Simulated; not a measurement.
Given:

```xyz
2
Lattice="0.0000 3.0472 2.6002 3.0472 0.0000 2.6002 3.0472 3.0472 0.0000" Properties=species:S:1:pos:R:3 pbc="T T T"
Cd     0.0000     0.0000     0.0000
S      1.5236     1.5236     1.3001
```

Calculation: PBEsol with spin-orbit coupling, rigid bands (plane waves, PAW). Condition of this run: uniaxial stress zz = 2 GPa (compression positive) (the target of the relaxation). How the cell was made: cell and atoms relaxed with PBEsol, then loaded as said.

Question: What conductivity effective mass do dilute electrons have at 300 K?

Answer: 0.132 (x), 0.132 (y), 0.112 (z) mₑ.

Question: Predict the hole conductivity mass (n e² τ/σ) at 300 K, by direction if it differs.

Answer: 0.83 (x), 0.83 (y), 0.23 (z) mₑ.

Question: And the band gap?

Answer: 0.80 eV at this level; semilocal functionals usually fall short of the measured gap.

Rigid bands, one relaxation time for all states, no polarons.
